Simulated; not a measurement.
**What H interstitial (started 1.64 Å from the nearest host atom) does to VO2**

The reference is a 12-atom supercell of VO$_{2}$ in the rutile structure (space group P4_2/mnm, No. 136; a = 4.5403 Å, c = 2.8303 Å; ferromagnetic) at its relaxed geometry.

One thing is altered: a neutral H interstitial (started 1.64 Å from the nearest host atom), atoms relaxed at fixed cell, starting from a slightly rattled geometry.

Method: plane-wave PAW DFT at the r2SCAN level (unnamed code 500 eV), without spin-orbit coupling. Settings: 8×8×8 k-points, 0.05 eV Fermi–Dirac smearing.

```
quantity                         base        changed     shift
----------------------------  -------  -------------  --------
pressure                      0.0 GPa        8.3 GPa  +8.3 GPa
final site of the added atom        –  1 O at 0.98 Å         –
```

Final structure:

```
V4HO8
1.0
    4.54029     0.00000    -2.83027
    0.00000     4.54029    -2.83027
    0.00000     4.54029     2.83027
V O H
4 8 1
Direct
  0.99762   0.98688   0.01815
  0.99729   0.52112   0.48443
  0.53705   0.72194   0.75917
  0.48238   0.25564   0.23809
  0.30923   0.98100   0.29568
  0.30885   0.48697   0.79019
  0.81818   0.43840   0.75679
  0.80560   0.96156   0.26646
  0.16560   0.04325   0.70807
  0.18521   0.54617   0.23161
  0.68315   0.00528   0.70331
  0.68269   0.52078   0.18844
  0.02837   0.02904   0.55647
```

Other magnetic orders, which the real material may have, were not ruled out. The cell is small, so the values are those of an ordered compound at a high defect concentration; dilute-limit values will differ. No Hubbard U is applied, and correlation can decide whether such a compound is a metal. The defect cell is spin-polarised and ends with 5.0 μB.
